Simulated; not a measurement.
Take BP in the zinc blende structure (space group F-43m, No. 216; a = 4.5485 Å) as the base. Axes: x, y, z lie along the cube axes.

Calculations: PBE (plane waves to 420 eV, PAW, no spin-orbit coupling).

Base values:

* **Smallest direct gap**: 3.39 eV
* **Pressure**: -0.01 GPa
* **Valley order**: a point along ⟨100⟩, about 1.2 Å⁻¹ from Γ 1.25 eV

One thing is altered: strain tensor (xx, yy, zz, yz, xz, xy) = (+1.66, +0.02, −1.72, +0.23, −0.62, −0.76) %, atoms relaxed at fixed cell.

Q: What does the calculation give for the energy relative to the base after the change?

A: The energy increases by 8.2 meV/atom.

Q: What happens to the smallest direct gap?

A: The smallest direct gap decreases by 0.365 eV, from 3.39 eV to 3.03 eV.

Q: How does this affect the pressure?

A: The pressure (mean of the normal stresses, compression positive) grows by 0.15 GPa to 0.14 GPa.

Q: What does the calculation give for the valley order after the change?

A: The valley order (the lowest conduction-band minima on the path, energy above the VBM, named in the base's zone) becomes a point along [001], about 1.2 Å⁻¹ from Γ 0.84 eV; a point along [010], about 1.2 Å⁻¹ from Γ 1.09 eV; a point along [100], about 1.2 Å⁻¹ from Γ 1.29 eV (base: a point along ⟨100⟩, about 1.2 Å⁻¹ from Γ 1.25 eV).

Whether these cells are dynamically stable was not tested.

The program is a first-principles code.
